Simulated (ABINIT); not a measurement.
Troubleshooting ABINIT: a failed run on ReOs₃ (P6_3/mmc, 8 atoms in the cell). The aim is a self-consistent single point with DFT, PBEsol, plane waves, PAW (JTH v2.0 PBE PAW, files made for PBE).

Cell that was meant: a = 5.5100 Å, b = 5.5100 Å, c = 4.3413 Å, α = 90.00°, β = 90.00°, γ = 120.00°.

Part of the input:

```
ntypat 2
znucl 75 76
typat 1 1 2 2 2 2 2 2
xred
        -0.0000000460    6.0115856075    6.1529577104
         5.2061858301    3.0057928436    2.0509859035
        -0.0000000231    3.0155916883    2.0509859035
```

Output, abridged:

```
   xred
           -3.0929380500E-03    6.0028963820E+00    6.1509859034E+00
            5.2030929381E+00    2.9971036180E+00    2.0490140966E+00
           -3.0929151500E-03    3.0069024627E+00    2.0490140966E+00
            5.2030929152E+00    5.9930975372E+00    6.1509859034E+00
            7.7976997931E+00    1.4991066783E+00    6.1509859034E+00
   [... lines left out ...]
   If you are planning cDFT, GW or BSE calculations, such tnons value is very problematic.
   Otherwise, you might set chksymtnons=0.   But do not be surprised if ABINIT does not converge for cDFT, or crashes for GW or BSE.
   Better solution : you might shift your atomic positions to better align the FFT grid and the symmetry axes.
   ABINIT has detected such a possible shift. See the suggestion given in the COMMENT above (or in output or log file).

--- !ERROR
src_file: m_chkinp.F90
src_line: 4218
mpi_rank: 0
message: |
    Checking consistency of input data against itself gave 1 inconsistency.
    The details of the problem can be found above (or in output or log file).
    In parallel, the details might not even be printed there. Then, try running in sequential to see the details.
...

 abinit_abort: decision taken to exit. Check above messages for more info
Abort(13) on node 0 (rank 0 in comm 0): application called MPI_Abort(MPI_COMM_WORLD, 13) - process 0

 chkinp: ERROR -
   Chksymtnons=1 or 3 . Found potentially symmetry-breaking value of tnons,
   which is neither a rational fraction in 1/8th nor in 1/12th (1/9th and 1/10th are tolerated also) :
   for the symmetry number    2
   So, your atomic positions are not aligned with the FFT grid.
   Please, read the description of the input variable chksymtnons.
   If you are planning cDFT, GW or BSE calculations, such tnons value is very problematic.
   Otherwise, you might set chksymtnons=0.   But do not be surprised if ABINIT does not converge for cDFT, or crashes for GW or BSE.
   Better solution : you might shift your atomic positions to better align the FFT grid and the symmetry axes.

--- !ERROR
src_file: m_chkinp.F90
src_line: 4218
mpi_rank: 0
message: |
    Checking consistency of input data against itself gave 1 inconsistency.
    The details of the problem can be found above (or in output or log file).
    In parallel, the details might not even be printed there. Then, try running in sequential to see the details.
...
```

Q: Read the log: what does the program object to, and what is the fix?

A: The program objects to a symmetry translation (tnons) that doesn't fit the FFT grid. That is only a symptom: Cartesian coordinates in bohr stand under xred, which expects fractional ones, so the atoms are misplaced. Shifting the atoms or setting chksymtnons=0, as the log suggests, would leave the structure wrong. To fix it, make label and numbers agree, by changing either. The program stopped before any SCF iteration.

The sound input it was made from differs as follows (other fixes are possible):
```diff
-xred
+xcart
```

With that input, the run converged in 13 iterations: free energy E − TS -6952.20 eV; Fermi level (on the code's own zero) 9.69 eV; pressure -6.48 GPa; largest force (vector length) 0.046 eV/Å (DFT, PBEsol, plane waves, PAW (JTH v2.0 PBE PAW, files made for PBE)).

On the sound input: the starting cell comes from a database of computed structures (which also holds hypothetical and non-ambient phases and stackings), without a prior relaxation at this level. Spin polarisation is off. The potentials were made for another functional than the one used. With a pressure of about -6 GPa the cell is away from its equilibrium volume at this level.

These are the values that this program gave, and no reference: the one-centre exchange-correlation terms come from a truncated expansion.
